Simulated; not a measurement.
Cubic perovskite RbCaF3 (cubic form, which distorts at low temperature) was calculated with RPBE (PAW).

Settings: plane-wave cutoff 520 eV, 8×8×8 k mesh, Fermi–Dirac smearing 0.01 eV, scalar-relativistic PAW data made under PBE.

Computed points:

```json
[
 {"V (Å³/atom)": "18.420", "E − E_lowest (meV/atom)": "9.79", "P (GPa)": "2.823"},
 {"V (Å³/atom)": "18.812", "E − E_lowest (meV/atom)": "4.19", "P (GPa)": "1.776"},
 {"V (Å³/atom)": "19.204", "E − E_lowest (meV/atom)": "1.01", "P (GPa)": "0.839"},
 {"V (Å³/atom)": "19.596", "E − E_lowest (meV/atom)": "0.00", "P (GPa)": "0.000"},
 {"V (Å³/atom)": "19.988", "E − E_lowest (meV/atom)": "0.94", "P (GPa)": "-0.752"},
 {"V (Å³/atom)": "20.379", "E − E_lowest (meV/atom)": "3.61", "P (GPa)": "-1.426"},
 {"V (Å³/atom)": "20.771", "E − E_lowest (meV/atom)": "7.86", "P (GPa)": "-2.031"}
]
```

Q: Estimate the bulk modulus from the pressures at 19.204 and 19.988 Å³/atom, and compare it with a fit to all energies.

A: B = −V dP/dV. Between V = 19.204 and 19.988 Å³/atom, dP/dV = (-0.752 − (0.839))/(19.988 − 19.204) = -2.03 GPa per Å³/atom; at the midpoint 19.596 Å³/atom this gives B ≈ 39.8 GPa. The third-order Birch–Murnaghan fit gives V0 = 19.596 Å³/atom, B0 = 39.7 GPa, B′ = 4.5, which lies within 1 % of that estimate.

Note: the cell is over a tenth larger than the published one: the level's own overestimate first of all, though another phase or state, or a fault of the published cell, is possible; the relaxation could not lower the start's symmetry, so the cell can be a saddle point above a distorted one.

Static lattice: no zero-point or thermal effects.
